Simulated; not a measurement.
A periodic cell of AlN (wurtzite) whose third vector is tilted, so that it holds one planar fault; atoms relaxed along the normal.

```
CELL_PARAMETERS angstrom
      5.42159     0.00000     0.00000
      0.00000     5.91451     0.00000
      0.00000     0.08198    15.93518
ATOMIC_POSITIONS crystal
  Al 0.00000 0.27953 0.09020
  N  0.33333 0.36490 0.08539
  Al 0.33333 0.64045 0.02073
  N  0.00000 0.39301 0.97806
  Al 0.50000 0.14045 0.02073
  N  0.83333 0.89301 0.97806
  Al 0.83333 0.77953 0.09020
  N  0.50000 0.86490 0.08539
  Al 0.00000 0.55725 0.26091
  N  0.33333 0.64276 0.24574
  Al 0.33333 0.91827 0.18442
  N  0.00000 0.00395 0.15679
  Al 0.50000 0.41827 0.18442
  N  0.83333 0.50395 0.15679
  Al 0.83333 0.05725 0.26091
  N  0.50000 0.14276 0.24574
  Al 0.00000 0.83504 0.42684
  N  0.33333 0.92059 0.40902
  Al 0.33333 0.19611 0.34691
  N  0.00000 0.28172 0.32419
  Al 0.50000 0.69611 0.34691
  N  0.83333 0.78172 0.32419
  Al 0.83333 0.33504 0.42684
  N  0.50000 0.42059 0.40902
  Al 0.00000 0.11285 0.59147
  N  0.33333 0.19839 0.57368
  Al 0.33333 0.47392 0.51098
  N  0.00000 0.55952 0.48941
  Al 0.50000 0.97392 0.51098
  N  0.83333 0.05952 0.48941
  Al 0.83333 0.61285 0.59147
  N  0.50000 0.69839 0.57368
  Al 0.00000 0.39067 0.75480
  N  0.33333 0.47618 0.73977
  Al 0.33333 0.75172 0.67618
  N  0.00000 0.83733 0.65339
  Al 0.50000 0.25172 0.67618
  N  0.83333 0.33733 0.65339
  Al 0.83333 0.89067 0.75480
  N  0.50000 0.97618 0.73977
  Al 0.00000 0.66854 0.91487
  N  0.33333 0.75394 0.90759
  Al 0.33333 0.02949 0.84337
  N  0.00000 0.11517 0.81528
  Al 0.50000 0.52949 0.84337
  N  0.83333 0.61517 0.81528
  Al 0.83333 0.16854 0.91487
  N  0.50000 0.25394 0.90759
```

k-points: Γ-centred 5×5×2 mesh; occupations: Fermi-Dirac, 0.050 eV; spin polarisation not allowed. Scalar-relativistic, no spin-orbit coupling.

**Question.** By how much is the crystal slipped, and what fault energy does PBE run with an electronic-structure code give against the unslipped cell?

**Answer.** On the pyramidal II {11-22} plane the upper crystal moved by 6/18 of 1/3<11-23>, a shift of (0.00, 1.97) Å; the fault energy is 3730 mJ/m² at the held height of the stack.
